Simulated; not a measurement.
Unnamed-code run on Li₃N (P6/mmm, 4 atoms in the cell): self-consistent single point.

Level of theory: PBE, PAW files (plane waves; the unnamed code).

The change in words: lattice scaled by 0.98. Reference geometry:
```
CELL_PARAMETERS angstrom
      3.57255     0.00000     0.00000
     -1.78628     3.09392     0.00000
      0.00000     0.00000     3.81494
ATOMIC_POSITIONS crystal
  Li 0.00000 0.00000 0.50000
  Li 0.33333 0.66667 0.00000
  Li 0.66667 0.33333 0.00000
  N  0.00000 0.00000 0.00000
```

Reference input (self-consistent single point, DFT, PBE, plane waves, PAW files): basis.ecutwfc = 30.9 Ry; kpoints.mp_grid.grid = 6 6 5; hamiltonian.xc = pbe; hamiltonian.pseudopotentials = {kind: paw} (the program's default PAW files); scf.occupations.method = fixed. This run's input differs from it in these lines:

```diff
@@ -2,5 +2,5 @@
   lattice:
-    - [3.57255000, 0.00000000, 0.00000000]
-    - [-1.78627500, 3.09391900, 0.00000000]
-    - [0.00000000, 0.00000000, 3.81493700]
+    - [3.50109900, 0.00000000, 0.00000000]
+    - [-1.75055000, 3.03204100, 0.00000000]
+    - [0.00000000, 0.00000000, 3.73863800]
   atoms:
```

Output (repeated stretches shortened):

```
SCF iter   1: F=—  HF=-1000.671003 eV  |F-HF|=—  |Δ(HF+E_count)|=         —  Δρ=6.60e-2  dr2=3.65e0  ethr=3.10e-3  ⟨swp⟩=3.8  Hψ=1128  notcnv=0  defer=29
all-band conjugate gradients solve this SCF's bands
preconditioner: auto → none
SCF iter   2: F=—  HF=-999.967464 eV  |F-HF|=—  |Δ(HF+E_count)|=   7.04e-1  Δρ=7.56e-2  dr2=2.09e0  ethr=3.10e-3  ⟨swp⟩=2.4  Hψ=571  notcnv=0  defer=12
SCF iter   3: F=—  HF=-999.528895 eV  |F-HF|=—  |Δ(HF+E_count)|=   4.39e-1  Δρ=1.70e-2  dr2=1.87e-1  ethr=3.10e-3  ⟨swp⟩=2.1  Hψ=414  notcnv=0  defer=27
   [... lines left out ...]
SCF iter   5: F=—  HF=-999.494463 eV  |F-HF|=—  |Δ(HF+E_count)|=   7.04e-4  Δρ=5.11e-4  dr2=1.39e-4  ethr=1.87e-5  ⟨swp⟩=2.3  Hψ=316  notcnv=0  defer=40
SCF iter   6: F=—  HF=-999.494487 eV  |F-HF|=—  |Δ(HF+E_count)|=   2.36e-5  Δρ=5.95e-5  dr2=1.16e-6  ethr=9.91e-7  ⟨swp⟩=2.0  Hψ=295  notcnv=0  defer=9
SCF iter   7: F=—  HF=-999.494434 eV  |F-HF|=—  |Δ(HF+E_count)|=   5.32e-5  Δρ=4.24e-6  dr2=4.73e-9  ethr=7.14e-10  ⟨swp⟩=5.3  Hψ=1194  notcnv=0
SCF iter   8: F=-999.494434 eV  HF=-999.494434 eV  |F-HF|=5.12e-12  |Δ(HF+E_count)|=   6.16e-9  Δρ=5.25e-7  dr2=7.39e-11  ethr=3.38e-11  ⟨swp⟩=1.3  Hψ=660  notcnv=0
SCF 1 converged in 8 iterations: F = -999.494434 eV  dr2 = 7.39e-11
Free energy (F): -999.494434 eV
Internal energy: -999.494434 eV  (E = F + TS)
E sigma→0 (E₀):  -999.494434 eV
Fermi energy:    2.943176 eV
--- Forces (eV/Å), atoms counted from 1 ---
  atom   1  Li     0.00000000    -0.00000000     0.00000000
   [... zero for the other atoms too ...]
--- Stress (GPa, compression-positive) ---
        7.343767       0.000000       0.000000
       -0.000000       7.343767       0.000000
        0.000000       0.000000       6.438607
  P = ⅓ Tr σ = 7.0420 GPa (70.420 kbar)
  The stress holds the Pulay correction. Without it, at fixed plane waves, as pw.x and ABINIT print it: P = 6.9155 GPa
```

The run converged in 8 iterations. Against the reference run the free energy rises by 18.6 meV/atom, the pressure goes from 2.76 to 7.04 GPa and the gap on the mesh goes from 1.197 to 1.367 eV.

The starting cell comes from a database of computed structures (which also holds hypothetical and non-ambient phases and stackings), without a prior relaxation at this level. Its lattice was rescaled by a random factor within 2.5 % of one. For this run, on top of that: lattice scaled by 0.98. With a pressure of about 7 GPa the cell is away from its equilibrium volume at this level. The unnamed code's pressure includes its estimate of the finite-basis (Pulay) stress.

Keys are those of the unnamed code.
